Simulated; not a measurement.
Step 2 of the relaxation of Pd on the Mo site in bcc Mo, charge 0: positions (Å) and forces (eV/Å). Computed with PBE, PAW (plane waves to 420 eV). 4×4×4 shifted k-points, no spin polarisation. The relaxation began from host sites. No random moves were made, so the site's symmetry is held.

```
54
Lattice="9.4825 0.0000 0.0000 0.0000 9.4825 0.0000 0.0000 0.0000 9.4825" Properties=species:S:1:pos:R:3:forces:R:3 pbc="T T T"
Pd     0.0000     0.0000     0.0000    0.0000    0.0000    0.0000
Mo     1.6640     1.6640     1.6640   -0.8209   -0.8209   -0.8209
Mo     0.0000     0.0000     3.0751    0.0000    0.0000    0.5921
Mo     1.5784     1.5784     4.7412   -0.0528   -0.0528    0.0000
Mo     0.0000     0.0000     6.4074    0.0000    0.0000   -0.5921
Mo     1.6640     1.6640     7.8184   -0.8209   -0.8209    0.8209
Mo     0.0000     3.0751     0.0000    0.0000    0.5921    0.0000
Mo     1.5784     4.7412     1.5784   -0.0528    0.0000   -0.0528
Mo     0.0000     3.1640     3.1640    0.0000    0.0439    0.0439
Mo     1.5689     4.7412     4.7412    0.0347    0.0000    0.0000
Mo     0.0000     3.1640     6.3185    0.0000    0.0439   -0.0439
Mo     1.5784     4.7412     7.9040   -0.0528    0.0000    0.0528
Mo     0.0000     6.4074     0.0000    0.0000   -0.5921    0.0000
Mo     1.6640     7.8184     1.6640   -0.8209    0.8209   -0.8209
Mo     0.0000     6.3185     3.1640    0.0000   -0.0439    0.0439
Mo     1.5784     7.9040     4.7412   -0.0528    0.0528    0.0000
Mo     0.0000     6.3185     6.3185    0.0000   -0.0439   -0.0439
Mo     1.6640     7.8184     7.8184   -0.8209    0.8209    0.8209
Mo     3.0751     0.0000     0.0000    0.5921    0.0000    0.0000
Mo     4.7412     1.5784     1.5784    0.0000   -0.0528   -0.0528
Mo     3.1640     0.0000     3.1640    0.0439    0.0000    0.0439
Mo     4.7412     1.5689     4.7412    0.0000    0.0347    0.0000
Mo     3.1640     0.0000     6.3185    0.0439    0.0000   -0.0439
Mo     4.7412     1.5784     7.9040    0.0000   -0.0528    0.0528
Mo     3.1640     3.1640     0.0000    0.0439    0.0439    0.0000
Mo     4.7412     4.7412     1.5689    0.0000    0.0000    0.0347
Mo     3.1901     3.1901     3.1901   -0.2975   -0.2975   -0.2975
Mo     4.7412     4.7412     4.7412    0.0000    0.0000    0.0000
Mo     3.1901     3.1901     6.2924   -0.2975   -0.2975    0.2975
Mo     4.7412     4.7412     7.9135    0.0000    0.0000   -0.0347
Mo     3.1640     6.3185     0.0000    0.0439   -0.0439    0.0000
Mo     4.7412     7.9040     1.5784    0.0000    0.0528   -0.0528
Mo     3.1901     6.2924     3.1901   -0.2975    0.2975   -0.2975
Mo     4.7412     7.9135     4.7412    0.0000   -0.0347    0.0000
Mo     3.1901     6.2924     6.2924   -0.2975    0.2975    0.2975
Mo     4.7412     7.9040     7.9040    0.0000    0.0528    0.0528
Mo     6.4074     0.0000     0.0000   -0.5921    0.0000    0.0000
Mo     7.8184     1.6640     1.6640    0.8209   -0.8209   -0.8209
Mo     6.3185     0.0000     3.1640   -0.0439    0.0000    0.0439
Mo     7.9040     1.5784     4.7412    0.0528   -0.0528    0.0000
Mo     6.3185     0.0000     6.3185   -0.0439    0.0000   -0.0439
Mo     7.8184     1.6640     7.8184    0.8209   -0.8209    0.8209
Mo     6.3185     3.1640     0.0000   -0.0439    0.0439    0.0000
Mo     7.9040     4.7412     1.5784    0.0528    0.0000   -0.0528
Mo     6.2924     3.1901     3.1901    0.2975   -0.2975   -0.2975
Mo     7.9135     4.7412     4.7412   -0.0347    0.0000    0.0000
Mo     6.2924     3.1901     6.2924    0.2975   -0.2975    0.2975
Mo     7.9040     4.7412     7.9040    0.0528    0.0000    0.0528
Mo     6.3185     6.3185     0.0000   -0.0439   -0.0439    0.0000
Mo     7.8184     7.8184     1.6640    0.8209    0.8209   -0.8209
Mo     6.2924     6.2924     3.1901    0.2975    0.2975   -0.2975
Mo     7.9040     7.9040     4.7412    0.0528    0.0528    0.0000
Mo     6.2924     6.2924     6.2924    0.2975    0.2975    0.2975
Mo     7.8184     7.8184     7.8184    0.8209    0.8209    0.8209
```

The cell's energy here lies 0.76 eV above the relaxed end, reached after 5 steps.
